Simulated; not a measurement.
## PBE against PBEsol+U: VPbO3

Start from VPbO$_{3}$ (space group P4mm, No. 99; a = 3.798 Å, c = 5.028 Å; ferromagnetic).

(Cell as relaxed with PBE.)

Levels (PAW): PBE (420 eV, scalar-relativistic without spin-orbit coupling); PBEsol+U (U_eff on d states: V 3.25 eV), no spin-orbit coupling.

Each level relaxes its own structure.

```
quantity                       PBE       PBEsol+U
-------------------  -------------  -------------
volume per atom           14.50 Å³       13.54 Å³
lattice parameter a       379.8 pm       377.5 pm
lattice parameter c       502.8 pm       475.1 pm
band gap                      zero        1.23 eV
magnetic state       ferromagnetic  ferromagnetic
largest site moment        0.68 μB        0.72 μB
```

PBE's volume per atom lies 0.96 Å³ above PBEsol+U's (7.1 %); PBE's lattice parameter a lies 2.3 pm above PBEsol+U's (0.6 %); PBE's lattice parameter c lies 27.7 pm above PBEsol+U's (5.8 %); they disagree on the band gap; PBE's largest site moment lies 0.04 μB below PBEsol+U's; the two agree on the magnetic state. The two levels end in clearly different cell shapes (a soft spacing or a collapse), which may drive these differences. Neither level is exact; PBEsol+U is the comparison here, not a measurement.

The magnetic state is the one reached from the starting moments; the real material's order can differ, and small cells can't hold many antiferromagnetic ones. With Pb present, leaving out spin-orbit coupling can change the band edges. No phonon test of stability was made. No Hubbard U is applied in the runs without +U, and correlation can decide whether such a compound is a metal. The U values are a database's picks, fitted on other projectors than the ortho-atomic ones used here.
